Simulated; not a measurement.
rock-salt TaC (0 0 1) on zinc-blende InSb (0 0 1) (film strained to the substrate, started from cuts of the bulks and a machine-learned relaxation; slabs In4Sb4 and C12Ta12, which can lie off the formulas)

A periodic stack without vacuum, rock-salt TaC (0 0 1) on zinc-blende InSb (0 0 1) (film strained to the substrate, started from cuts of the bulks and a machine-learned relaxation; slabs In4Sb4 and C12Ta12, which can lie off the formulas): substrate slab In4Sb4, film C12Ta12, surface cells [[1, 0], [1, 1]] and [[0, -1], [2, 1]], film strained by +4.9 and +4.9 %, outermost planes Sb/In and CTa/CTa as cut, which need not be the usual terminations and can put a slab off its formula.

The start was prepared with a machine-learned potential, and the result is one local minimum, with the in-plane cell held and forces under 0.04 eV/Å; the film can end far from its bulk form.

Level of theory: PBE (plane waves to 420 eV, PAW). Spin–orbit coupling is left out; the runs are not spin-polarised. Its k-point mesh 7×7×1, Fermi–Dirac width 0.05 eV.

- interface area = 22.0 Å²
- period = 27.14 Å
- heights between the nearest atoms of the two slabs at the two interfaces = 2.44 and 2.86 Å
- In–Ta contacts across the interfaces within 1.22 times the sum of covalent radii = 3, mean 3.38 Å
- Sb–Ta contacts across the interfaces within 1.22 times the sum of covalent radii = 2, mean 3.12 Å
- slope of the mean potential energy in the substrate = -4.0 MV/cm × e

```xyz
32
Lattice="4.6926 -0.0003 -0.0892 -0.0003 4.6933 -0.0317 0.2623 -2.1412 27.1596" Properties=species:S:1:pos:R:3 pbc="T T T"
In     4.4222     0.0964     6.4971
In     2.0609     2.4219     3.1814
In     3.1862     0.1442    12.3731
In     2.3526     2.4657     9.8424
Sb     4.4354     2.4326     4.8364
Sb     1.9641     0.0650     1.6026
Sb     4.7287     2.4864    11.5981
Sb     2.1161     0.1075     8.2199
C      4.3060     2.5236    16.9762
C      1.9624     0.1778    17.0588
C      1.9131     2.5084    14.8259
C      4.3037     0.1622    14.8029
C      4.3962     2.5535    21.3943
C      2.0527     0.2085    21.4584
C      2.0092     2.5392    19.2602
C      4.3552     0.1928    19.2327
C      4.4928     2.5802    25.8108
C      2.1350     0.2430    25.8887
C      2.0969     2.5694    23.6604
C      4.4411     0.2229    23.6526
Ta     1.9649     2.5244    17.0647
Ta     4.2913     0.1782    17.0325
Ta     4.3011     2.5096    14.8781
Ta     1.8702     0.1639    14.9714
Ta     2.0509     2.5537    21.4577
Ta     4.3999     0.2089    21.4403
Ta     4.3537     2.5387    19.1842
Ta     2.0110     0.1932    19.2597
Ta     2.1276     2.5760    25.8056
Ta     4.4840     0.2391    25.7066
Ta     4.4372     2.5693    23.5924
Ta     2.0950     0.2207    23.6507
```
